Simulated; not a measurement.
Relaxation of the outer planes of the (110) surface of CsCl-type IrAl in its 1x1 cell (cut with top plane Al + Ir, bottom plane Al + Ir), outermost plane spacing 2.13 Å in the ideal cut.

Calculation: PBE (plane waves to 420 eV, PAW).

Model: 8-atom slab, Al4Ir4, 6.4 Å thick at the start (four planes, thin: gaps, levels and small changes in spacing are the slab's own), 12x9x1 mesh, Fermi-Dirac 0.1 eV, dipole correction, all atoms relaxed; start symmetry kept, larger cells not searched; no spin, no spin-orbit, no U.

```json
[
 {"plane": "1", "atoms": "Al + Ir", "bulk spacing to the next (Å)": "2.132", "relaxed spacing (Å)": "(withheld)", "change (%)": "(withheld)", "rumpling (Å)": "(withheld)"}
]
```

Spacings are between the mean heights of the atoms in each plane.

Problem. What belongs in the gaps?

Solution. 
- 1, relaxed spacing (Å): 2.146
- 1, change (%): 0.7
- 1, rumpling (Å): 0.19 (Al outermost)
